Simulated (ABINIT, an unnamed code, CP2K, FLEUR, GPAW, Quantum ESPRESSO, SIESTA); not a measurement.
## One structure in several programs: BaN2 (C2/c, 6 atoms in the cell)

Self-consistent single point, at a second geometry (lattice scaled by 0.98). First geometry:

```yaml
crystal:
  lattice:
    - [3.58665, -2.22648, 0.00000]
    - [3.58665, 2.22648, 0.00000]
    - [-1.90633, 0.00000, 7.06027]
  atoms:
    - { symbol: Ba, position: [0.20407, 0.79593, 0.75000] }
    - { symbol: Ba, position: [0.79593, 0.20407, 0.25000] }
    - { symbol: N, position: [0.44393, 0.15001, 0.54520] }
    - { symbol: N, position: [0.55607, 0.84999, 0.45480] }
    - { symbol: N, position: [0.84999, 0.55607, 0.95480] }
    - { symbol: N, position: [0.15001, 0.44393, 0.04520] }
```

Shared settings, as the unnamed code writes them: kpoints.mp_grid.grid = 6 6 3; scf.occupations.method = fermi_dirac; scf.occupations.width = 0.1 eV. Potentials and cutoffs stand in the table.

```csv
code,model,ΔF from the first geometry (meV/atom),pressure (GPa),largest force (eV/Å),cutoff
ABINIT,"PBEsol, norm-conserving pseudopotentials (PseudoDojo nc-sr-04 PBEsol standard)",-3.6,2.30,1.791,42 Ha
GPAW,"PBEsol, GPAW PAW datasets PBEsol (made by gpaw-setup)",0.2,–,1.418,950 eV
Quantum ESPRESSO,"PBEsol, GBRV 1.5 ultrasoft (PBESOL) pseudopotentials",1.9,3.11,1.761,40 Ry
SIESTA,"GGA PBEsol, numerical atomic orbitals DZP, PseudoDojo PBEsol standard norm-conserving potentials (rewritten from UPF to PSML)",35.1,8.53,6.387,grid 300 Ry
unnamed code,"PBEsol, PAW files made with PBE",-6.3,1.64,1.392,default
FLEUR,"PBEsol, all-electron FLAPW (FLEUR), scalar-relativistic valence",-3.7,–,1.227,Kmax 4.7 1/bohr
CP2K,"PBEsol, GPW, DZVP-MOLOPT-SR-GTH basis, GTH-PBE potentials (GTH_POTENTIALS)",16.0,5.47,2.853,grid 500 Ry
```

Size of the force on each atom (eV/Å): Sizes of forces hide their directions.

| code | Ba1 | Ba2 | N3 | N4 | N5 | N6 |
|---|---|---|---|---|---|---|
| ABINIT | 0.051 | 0.051 | 1.791 | 1.791 | 1.791 | 1.791 |
| GPAW | 0.010 | 0.010 | 1.418 | 1.418 | 1.418 | 1.418 |
| Quantum ESPRESSO | 0.014 | 0.014 | 1.761 | 1.761 | 1.761 | 1.761 |
| SIESTA | 0.533 | 0.533 | 6.387 | 6.387 | 6.387 | 6.387 |
| unnamed code | 0.041 | 0.041 | 1.392 | 1.392 | 1.392 | 1.392 |
| FLEUR | 0.056 | 0.056 | 1.227 | 1.227 | 1.227 | 1.227 |
| CP2K | 0.049 | 0.049 | 2.853 | 2.853 | 2.853 | 2.853 |

A dash marks a value that a program does not give, or that is left out as unsure.

No clean gap comes from ABINIT, GPAW, Quantum ESPRESSO, SIESTA, the unnamed code and CP2K: levels at the Fermi energy touch, overlap or are partly filled at this smearing.

The spread over the programs that give each value: ΔF from the first geometry within 41.4 meV/atom; pressure within 6.89 GPa; largest force within 5.160 eV/Å.

SIESTA and CP2K use small atom-centred bases, whose incompleteness enters pressures, forces and empty levels differently from a plane-wave cutoff. FLEUR treats all electrons, but the usual bases taken here (sphere radii, linearisation, local orbitals, empty states) were not tested for convergence, so the values are no reference for the others. The unnamed code's pressure is given at a fixed set of plane waves, as the other plane-wave codes print theirs; with its correction for the finite basis it is 1.88 GPa (the shift of 0.24 GPa shows how far the cutoff is from converged). The pressure of GPAW is left out: its cutoff lies under the one at which its stress was checked. In the pressure, SIESTA (by 6.22) and CP2K (by 3.16) lie more than 1 GPa from the median of the plane-wave programs.

The starting cell comes from a database of computed structures (which also holds hypothetical and non-ambient phases and stackings), without a prior relaxation at this level. For this run, on top of that: lattice scaled by 0.98.

Keys are those of the unnamed code.
